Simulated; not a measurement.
# Carrier doping in NaNbO3

Start from NaNbO₃ in the cubic perovskite structure (space group Pm-3m, No. 221; a model cell).

```cif
data_NaNbO3
_chemical_formula_sum 'Na1 Nb1 O3'
_space_group_name_H-M_alt 'Pm-3m'
_space_group_IT_number 221
_space_group_name_Hall '-P 4 2 3'
_cell_length_a 3.94834
_cell_length_b 3.94834
_cell_length_c 3.94834
_cell_angle_alpha 90.000
_cell_angle_beta 90.000
_cell_angle_gamma 90.000
loop_
_atom_site_label
_atom_site_type_symbol
_atom_site_symmetry_multiplicity
_atom_site_Wyckoff_symbol
_atom_site_fract_x
_atom_site_fract_y
_atom_site_fract_z
_atom_site_occupancy
Na1 Na 1 a 0.00000 0.00000 0.00000 1
Nb1 Nb 1 b 0.50000 0.50000 0.50000 1
O1 O 3 c 0.00000 0.50000 0.50000 1
```

Carriers are added at fixed cell with a uniform background; the Fermi–Dirac width is that of 300 K.

Computed with plane-wave PAW DFT at the r2SCAN level (unnamed code 500 eV), no spin-orbit coupling.

Notes on the quantities. Fermi level from band edge: Fermi level relative to the doped band's edge (positive inside the band; to 0.05 eV).

```json
[
 {"case": "undoped", "gap between the host's bands": "2.09 eV", "Fermi level from band edge": "–"},
 {"case": "electrons 2.0×10^21 cm⁻³", "gap between the host's bands": "…", "Fermi level from band edge": "+0.25 eV"},
 {"case": "electrons 5.0×10^21 cm⁻³", "gap between the host's bands": "2.39 eV", "Fermi level from band edge": "+0.45 eV"},
 {"case": "electrons 7.0×10^21 cm⁻³", "gap between the host's bands": "2.51 eV", "Fermi level from band edge": "+0.75 eV"},
 {"case": "electrons 1.0×10^22 cm⁻³", "gap between the host's bands": "2.68 eV", "Fermi level from band edge": "+0.85 eV"},
 {"case": "holes 2.0×10^21 cm⁻³", "gap between the host's bands": "2.15 eV", "Fermi level from band edge": "+0.05 eV"},
 {"case": "holes 5.0×10^21 cm⁻³", "gap between the host's bands": "2.25 eV", "Fermi level from band edge": "+0.15 eV"},
 {"case": "holes 7.0×10^21 cm⁻³", "gap between the host's bands": "2.31 eV", "Fermi level from band edge": "+0.20 eV"},
 {"case": "holes 1.0×10^22 cm⁻³", "gap between the host's bands": "2.41 eV", "Fermi level from band edge": "+0.25 eV"}
]
```

Question: What belongs in the blanks?

Answer: 
- electrons 2.0×10^21 cm⁻³, gap between the host's bands: 2.21 eV

Carriers are added with a uniform compensating background; total energy and stress of such cells depend on the potential's zero and are not compared; many-body gap narrowing is missing at this level. Whether these cells are dynamically stable was not tested. Many cubic perovskites are stable only at high temperature; tilts and polar distortions were not tested.
